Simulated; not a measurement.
**How the lattice constant a of LaF3 (P6₃/mmc, No. 194, 8 atoms in the cell; start mp-8354; another space group than a measured phase of this formula) moves with the method**

No measured value is used here.

```csv
level (code),value (Å)
LDA,4.076
PBE,4.198
PBEsol,4.129
PBE-D3(BJ),4.174
PBE-D4,4.176
```

LDA, PBE, PBEsol, PBE-D3(BJ), PBE-D4: the relaxation could not lower the start's symmetry, so the cell can be a saddle point above a distorted one. The program's density-functional and Hartree–Fock values are scalar-relativistic unless marked +SOC, with PAW data made under PBE.

A start named mp-… is a Materials Project structure, which need not be a measured phase.

The program is a quantum-chemistry and plane-wave code.
